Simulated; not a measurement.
One crystal given twice, compared by its band gap: cell B is cell A with all atoms shifted together along the third lattice vector, relaxed from a slightly different start to almost the same structure.

Cell A: Sc11Al25N36 (P1), 72 atoms in the cell; this is a structure built by hand that this text hasn't matched to a measured one, k-point mesh 4×4×4 on the run's own vectors.
```
CELL_PARAMETERS angstrom
      9.80291     0.00916     0.00072
     -4.87859     8.48735     0.00192
     -0.00525    -0.00219    10.12975
ATOMIC_POSITIONS crystal
  Al 0.11015 0.22518 0.00626
  Sc 0.21796 0.10711 0.24281
  N  0.09772 0.22861 0.19474
  N  0.22017 0.10873 0.45200
  Al 0.10448 0.21954 0.49604
  Sc 0.21204 0.10279 0.74666
  N  0.09922 0.21676 0.68154
  N  0.20851 0.10230 0.96351
  Al 0.11814 0.56222 0.00090
  Al 0.21588 0.44465 0.24952
  N  0.12744 0.56569 0.18833
  N  0.19991 0.43538 0.43942
  Al 0.10651 0.55673 0.50076
  Sc 0.21724 0.44382 0.74688
  N  0.10462 0.56361 0.68952
  N  0.22535 0.44440 0.95708
  Al 0.10758 0.87850 0.00257
  Al 0.22244 0.77529 0.25053
  N  0.09935 0.86714 0.19189
  N  0.21950 0.77534 0.43880
  Al 0.10898 0.88355 0.49883
  Al 0.21452 0.77376 0.74884
  N  0.10394 0.87263 0.68619
  N  0.22259 0.77783 0.94125
  Sc 0.44873 0.22406 0.00073
  Al 0.55722 0.10742 0.25896
  N  0.46123 0.22851 0.20598
  N  0.55752 0.11040 0.45274
  Al 0.44532 0.22132 0.49578
  Sc 0.55470 0.10582 0.73322
  N  0.44125 0.22361 0.68631
  N  0.54610 0.09086 0.93846
  Al 0.44235 0.55657 0.01404
  Al 0.56291 0.44712 0.25259
  N  0.44389 0.55516 0.21105
  N  0.56935 0.43824 0.44277
  Sc 0.44294 0.55616 0.47704
  Sc 0.56276 0.45261 0.74353
  N  0.44217 0.55674 0.67941
  N  0.56451 0.46430 0.95213
  Al 0.43582 0.88219 0.00533
  Al 0.55956 0.78627 0.25113
  N  0.44174 0.89034 0.19768
  N  0.56672 0.79934 0.44111
  Al 0.43843 0.88692 0.49491
  Sc 0.55223 0.77861 0.74572
  N  0.42079 0.87424 0.68056
  N  0.53793 0.76834 0.95567
  Sc 0.77990 0.22015 0.99210
  Al 0.88413 0.10830 0.25650
  N  0.76817 0.20475 0.19963
  N  0.88759 0.11047 0.44492
  Al 0.78427 0.22618 0.50146
  Al 0.89451 0.11338 0.74405
  N  0.79718 0.23437 0.69374
  N  0.90718 0.11834 0.93169
  Al 0.78351 0.56486 0.00043
  Sc 0.89016 0.44596 0.24398
  N  0.77209 0.56651 0.18962
  N  0.88971 0.44519 0.44890
  Al 0.78479 0.55729 0.50039
  Al 0.89576 0.45337 0.74949
  N  0.79493 0.56427 0.68775
  N  0.89882 0.46139 0.94506
  Sc 0.78097 0.88715 0.99610
  Al 0.88581 0.77603 0.25398
  N  0.78082 0.89054 0.20310
  N  0.88886 0.77749 0.44330
  Al 0.78299 0.89333 0.49924
  Al 0.89514 0.77645 0.74577
  N  0.79280 0.89497 0.69206
  N  0.89948 0.77255 0.93504
```

Cell B: Sc11Al25N36 (P1), 72 atoms in the cell; this is a structure built by hand that this text hasn't matched to a measured one, k-point mesh 4×4×4 on the run's own vectors.
```xyz
72
Lattice="9.8031 0.0092 -0.0003 -4.8786 8.4878 0.0016 -0.0041 -0.0009 10.1307" Properties=species:S:1:pos:R:3 pbc="T T T"
Al    -0.0198     1.9117     0.3804
Sc     1.6125     0.9106     2.7767
N     -0.1584     1.9412     2.2900
N      1.6261     0.9245     4.8981
Al    -0.0486     1.8640     5.3452
Sc     1.5739     0.8741     7.8828
N     -0.0873     1.8415     7.2242
N      1.5439     0.8690    -0.0506
Al    -1.5843     4.7733     0.3278
Al    -0.0533     3.7758     2.8463
N     -1.5110     4.8027     2.2264
N     -0.1669     3.6968     4.7705
Al    -1.6742     4.7258     5.3931
Sc    -0.0383     3.7696     7.8856
N     -1.7268     4.7846     7.3048
N      0.0418     3.7741    -0.1164
Al    -3.2312     7.4570     0.3438
Al    -1.6025     6.5828     2.8571
N     -3.2570     7.3606     2.2623
N     -1.6328     6.5825     4.7645
Al    -3.2442     7.5000     5.3735
Al    -1.6749     6.5690     7.9059
N     -3.2409     7.4069     7.2713
N     -1.6120     6.6044    -0.2764
Sc     3.3060     1.9066     0.3268
Al     4.9370     0.9167     2.9417
N      3.4048     1.9428     2.4048
N      4.9243     0.9413     4.9051
Al     3.2837     1.8815     5.3425
Sc     4.9185     0.9027     7.7483
N      3.2322     1.9017     7.2731
N      4.9101     0.7761    -0.3045
Al     1.6215     4.7284     0.4619
Al     3.3352     3.7994     2.8775
N      1.6422     4.7156     2.4567
N      3.4418     3.7240     4.8047
Sc     1.6274     4.7244     5.1505
Sc     3.3057     3.8469     7.8526
N      1.6161     4.7292     7.2013
N      3.2687     3.9460    -0.1651
Al    -0.0310     7.4918     0.3737
Al     1.6485     6.6790     2.8631
N     -0.0137     7.5609     2.3223
N      1.6545     6.7897     4.7880
Al    -0.0311     7.5316     5.3327
Sc     1.6119     6.6138     7.8721
N     -0.1433     7.4243     7.2133
N      1.5256     6.5267    -0.1313
Sc     6.5711     1.8751     0.2393
Al     8.1374     0.9274     2.9173
N      6.5305     1.7454     2.3413
N      8.1608     0.9456     4.8266
Al     6.5821     1.9263     5.3999
Al     8.2129     0.9708     7.8568
N      6.6683     1.9962     7.3468
N      8.3145     1.0127    -0.3738
Al     4.9252     4.8017     0.3235
Sc     6.5499     3.7937     2.7904
N      4.8040     4.8158     2.2402
N      6.5480     3.7863     4.8668
Al     4.9723     4.7364     5.3892
Al     6.5666     3.8556     7.9120
N      5.0372     4.7963     7.2870
N      6.5608     3.9244    -0.2371
Sc     3.3281     7.5373     0.2806
Al     4.8968     6.5950     2.8925
N      3.3092     7.5662     2.3777
N      4.9190     6.6067     4.8105
Al     3.3159     7.5892     5.3774
Al     4.9844     6.5980     7.8749
N      3.4038     7.6037     7.3304
N      5.0488     6.5651    -0.3393
```

Computed with an electronic-structure code (plane waves, PAW), the program's default PAW set, cutoff 420 eV, 500 eV for r2SCAN. The structures are at rest with PBE; other levels are single points on them. Neutral cells; Fermi-Dirac smearing of at most 0.05 eV in the solids, energies taken to zero width. The lattices are those relaxed with PBE, so at other levels the solids can be strained, which adds to the spread. Larger cells are relaxed from a start prepared with the learned potential CHGNet, on a coarser mesh till forces fall under 0.03 eV/Å, which some starts already meet. The structures are the rest points that the relaxations reached, not proven lowest. A dispersion term ran beside these levels; it doesn't touch the electrons. Gaps are highest filled to lowest empty Kohn-Sham level on the run's k-point mesh, states of defects and surfaces included; edges off the mesh make the true gap smaller, and under 0.08 eV counts as none; a gap is called direct where the least direct separation is within 0.02 eV of it.

Question: Predict the band gap (eV) of each cell with PBE.

Answer: 
```json
[
 {"cell": "A", "PBE": "3.56"},
 {"cell": "B", "PBE": "3.56"}
]
```

With PBE the two gaps agree to within 0.01 eV, as expected: shifting all atoms together doesn't change a crystal.

Question: And at the other levels?

Answer: 
| system | r2SCAN |
|---|---|
| A | 4.02 |
| B | 4.02 |

With r2SCAN too the two gaps agree to within 0.01 eV.

The program is a quantum-chemistry and plane-wave code.
